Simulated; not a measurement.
Subject: the energy of one form of HfBN over another. The value is E(A) − E(B), in meV per atom.

A: HfBN (P6₃/mmc), 6 atoms in the cell; this is a structure built by hand that this text hasn't matched to a measured one; metallic (partly filled levels) with PBE, k-point mesh 18×18×6 on the run's own vectors.
```xyz
6
Lattice="3.1948 0.0000 0.0000 -1.5974 2.7667 0.0000 0.0000 0.0000 6.8526" Properties=species:S:1:pos:R:3 pbc="T T T"
Hf     0.0000     0.0000     0.0000
B      0.0000     1.8445     1.7132
N      1.5974     0.9222     1.7132
Hf     0.0000     0.0000     3.4263
N      0.0000     1.8445     5.1395
B      1.5974     0.9222     5.1395
```

B: HfBN (P-6m2), 3 atoms in the cell; this is a structure built by hand that this text hasn't matched to a measured one; metallic (partly filled levels) with PBE, k-point mesh 18×18×10 on the run's own vectors.
```
CELL_PARAMETERS angstrom
      2.64524     0.00000     0.00000
     -1.32262     2.29085     0.00000
      0.00000     0.00000     7.84712
ATOMIC_POSITIONS crystal
  Hf 0.00000 0.00000 0.00000
  B  0.33333 0.66667 0.50000
  N  0.66667 0.33333 0.50000
```

Computed with an electronic-structure code (plane waves, PAW), its PAW set soft_1, cutoff 420 eV, 500 eV for r2SCAN. The structures are at rest with PBE; other levels are single points on them, but for the rows marked own geometry. Neutral cells; Fermi-Dirac smearing of at most 0.05 eV in the solids, energies taken to zero width. The lattices are those relaxed with PBE, so at other levels the solids can be strained, which adds to the spread. A dispersion term (D3(BJ), or D4 for r2SCAN) was computed beside these levels and is taken off wherever the name lacks it. Space groups of crystals are read within 0.01 Å. No zero-point or thermal terms. Both structures are hypothetical, and symmetry held their atoms in place while the cells relaxed; neither was tested against distortions such as buckling of the flat layers, so either may be a saddle point. No structure search was made; lower ones may exist. Spin-orbit coupling is left out.

Levels: PBE, PBE+D3(BJ), PBEsol, r2SCAN, r2SCAN+D4, r2SCAN (own geometry).

Say for each level which of the two is the more stable.

HfBN (P-6m2) (B): PBE (54), r2SCAN (71), r2SCAN+D4 (33), r2SCAN (own geometry) (72); HfBN (P6₃/mmc) (A): PBE+D3(BJ) (-68), PBEsol (-38) (values in meV/atom; within 4 meV/atom of zero counts as too close to call). The levels shown span 140 meV/atom, from PBE+D3(BJ) (-68) to r2SCAN (own geometry) (72). They disagree on the sign.

The program is a code for electronic structure.
